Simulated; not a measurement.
## Generalised stacking-fault line: Ti (hcp), pyramidal I {10-11} plane, cut in the gap of 1.86 Å, slip along 1/3<11-20>

All values below come from PBE (plane waves to 420 eV, PAW).

One fault in a tilted periodic cell of 14 layers (15.634 Å high, held); atoms relax along the normal alone, which with the held height raises the peaks somewhat. Slip vector 2.939 Å long. k-points: Γ-centred 14×8×3 mesh; occupations: Fermi-Dirac, 0.10 eV; spin polarisation not allowed. No spin-orbit coupling.

```json
[
 {"fraction of slip": "0.000", "γ (mJ/m²)": "0"},
 {"fraction of slip": "0.083", "γ (mJ/m²)": "82"},
 {"fraction of slip": "0.167", "γ (mJ/m²)": "276"},
 {"fraction of slip": "0.250", "γ (mJ/m²)": "502"},
 {"fraction of slip": "0.333", "γ (mJ/m²)": "682"},
 {"fraction of slip": "0.417", "γ (mJ/m²)": "788"},
 {"fraction of slip": "0.500", "γ (mJ/m²)": "822"},
 {"fraction of slip": "0.583", "γ (mJ/m²)": "788"},
 {"fraction of slip": "0.667", "γ (mJ/m²)": "682"},
 {"fraction of slip": "0.750", "γ (mJ/m²)": "503"},
 {"fraction of slip": "0.833", "γ (mJ/m²)": "277"},
 {"fraction of slip": "0.917", "γ (mJ/m²)": "82"}
]
```

```yaml
highest_fault_energy_on_the_line: 822 mJ/m² at 0.50 of the slip
inner minima (faults that can rest on this line): none on the points computed
steepest rise (ideal shear stress of rigid slip, from neighbouring points): 9.2 GPa
pressure_of_the_held_cell_at_the_peak: 0.76 GPa
```
